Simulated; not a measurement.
The parent structure is MgF2 (space group Pa-3, No. 205; a = 4.9537 Å; a cell from a computed database, its experimental status unchecked). Axes: x, y, z lie along the cube axes.

Computed with PBEsol, no spin-orbit coupling.

Modification: the cell is compressed by 0.92 % along z with no lateral relaxation, atoms relaxed at fixed cell.

Question: Predict the stress tensor and what it implies for the stiffness.

Answer: Stress of the strained cell less that of the base (GPa, compression positive):
```
   0.65    0.00    0.00
   0.00    0.65    0.00
   0.00    0.00    1.77
```

Then −Δσ_ii/ε with ε = -0.0092 gives relaxed-ion elastic constants: C33 ≈ 192 GPa, C13 ≈ 70 GPa and C23 ≈ 71 GPa.

Stability against distortions was not tested.
